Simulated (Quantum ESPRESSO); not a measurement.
Input and output of a self-consistent single point for P (Pm, 10 atoms in the cell) (Quantum ESPRESSO).

Level of theory: LDA (PW92), PseudoDojo standard norm-conserving (LDA) pseudopotentials (plane waves; Quantum ESPRESSO).

The change in words: lattice scaled by 0.985; ecutwfc: 50 Ry → 30 Ry. Reference geometry:
```xyz
10
Lattice="5.6351 0.0000 0.0000 0.0000 19.6324 0.0000 -1.6004 0.0000 6.1198" Properties=species:S:1:pos:R:3 pbc="T T T"
P     -0.2820     8.1005     4.2202
P     -0.2820    11.5319     4.2202
P      0.3925     8.6966     2.2117
P      0.3925    10.9359     2.2117
P     -0.1809     9.8162     5.5861
P      2.5303    11.5221     2.0224
P      2.5303     8.1104     2.0224
P      3.2092    10.9549     4.0304
P      3.2092     8.6775     4.0304
P      3.2287     9.8162     0.7658
```

Reference input (self-consistent single point, DFT, LDA (PW92), plane waves, PseudoDojo standard norm-conserving (LDA) pseudopotentials): ecutwfc = 50 Ry; occupations = smearing; smearing = fermi-dirac; degauss = 0.0036749 Ry; potentials = {P: P.upf}; K_POINTS = automatic 3 1 3 1 1 1; conv_thr = 1e-09 Ry. This run's input differs from it in these lines:

```diff
@@ -12,3 +12,3 @@
   ntyp = 1,
-  ecutwfc = 50,
+  ecutwfc = 30,
   occupations = 'smearing',
@@ -23,5 +23,5 @@
 CELL_PARAMETERS angstrom
-   5.6351200000     0.0000000000     0.0000000000
-   0.0000000000    19.6324400000     0.0000000000
-  -1.6003990000     0.0000000000     6.1198500000
+   5.5505930000     0.0000000000     0.0000000000
+   0.0000000000    19.3379530000     0.0000000000
+  -1.5763930000     0.0000000000     6.0280520000
 ATOMIC_POSITIONS crystal
```

Output (repeated stretches shortened):

```
     Self-consistent Calculation

     iteration #  1     ecut=    30.00 Ry     beta= 0.70

     Threshold (ethr) on eigenvalues was too large:
     Diagonalizing with lowered threshold

     negative rho (up, down):  7.338E-05 0.000E+00

     total energy              =    -138.97431290 Ry
     estimated scf accuracy    <       0.19664804 Ry

     iteration #  2     ecut=    30.00 Ry     beta= 0.70

     negative rho (up, down):  2.336E-05 0.000E+00

     total energy              =    -138.98848598 Ry
     estimated scf accuracy    <       0.04038687 Ry

     iteration #  3     ecut=    30.00 Ry     beta= 0.70

     negative rho (up, down):  3.031E-06 0.000E+00

     total energy              =    -138.99868250 Ry
     estimated scf accuracy    <       0.01764399 Ry

   [... 7 blocks of this kind left out ...]

     iteration # 11     ecut=    30.00 Ry     beta= 0.70

     total energy              =    -139.00230572 Ry
     estimated scf accuracy    <          5.0E-09 Ry

     iteration # 12     ecut=    30.00 Ry     beta= 0.70
     End of self-consistent calculation

     the Fermi energy is    -1.1914 ev

!    total energy              =    -139.00230572 Ry
     estimated scf accuracy    <          4.7E-10 Ry
     smearing contrib. (-TS)   =      -0.00000006 Ry
     internal energy E=F+TS    =    -139.00230566 Ry

     convergence has been achieved in  12 iterations

     Forces acting on atoms (cartesian axes, Ry/au):

     atom    1 type  1   force =     0.00916266   -0.01770319    0.00433826
     atom    2 type  1   force =     0.00916266    0.01770319    0.00433826
     atom    3 type  1   force =    -0.01103522   -0.00365637   -0.01431256
     atom    4 type  1   force =    -0.01103522    0.00365637   -0.01431256
     atom    5 type  1   force =    -0.01272239    0.00000000    0.01332286
   [... lines left out ...]

     Total force =     0.062578     Total SCF correction =     0.000056

          total   stress  (Ry/bohr**3)                   (kbar)     P=        4.24
   0.00000648   0.00000000   0.00000382            0.95        0.00        0.56
   0.00000000   0.00004566   0.00000000            0.00        6.72        0.00
   0.00000382   0.00000000   0.00003438            0.56        0.00        5.06

   JOB DONE.
```

The run converged in 12 iterations. Against the reference run the free energy goes up by 5.8 meV/atom, the pressure goes from -0.54 to 0.42 GPa, the largest force goes from 0.242 to 0.708 eV/Å and the gap on the mesh goes from 1.348 to 1.332 eV.

The starting cell comes from a database of computed structures (which also holds hypothetical and non-ambient phases and stackings), without a prior relaxation at this level. It holds a single phosphorus layer with vacuum along b, so the pressure is averaged over the vacuum too and is not that of a bulk solid. For this run, on top of that: lattice scaled by 0.985, vacuum included. The cutoff was lowered at the same time, so the differences from the reference mix strain with basis-set error. The shifted mesh does not hold Γ, so a gap read on it misses any band edge there.

Cost on one core of a shared machine: roughly 40 s.
